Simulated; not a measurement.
Al (fcc), Σ5 (001) twist. One Na atom replaces one Al atom in a bicrystal of 47 atoms (one solute to 41 Å² of one boundary, a high coverage); atoms relaxed, cell held. Energies count from the site farthest from both boundaries, which lies only 5.0 Å away; negative means that the solute is drawn to the site. The cell is neutral. k-points: Γ-centred 5×5×2 mesh; occupations: Fermi-Dirac, 0.10 eV; spin polarisation not allowed. Scalar-relativistic, no spin-orbit coupling.

Sites tried, by distance from the nearest boundary plane (Å): 0.67, 1.04, 1.05, 1.12.

Question: Does Na segregate by PBE, and with what energy at each site?

Answer: 0.67 Å: -0.61 eV; 1.04 Å: -0.62 eV; 1.05 Å: -0.11 eV; 1.12 Å: -0.24 eV. The most favoured site tried binds it by 0.62 eV.
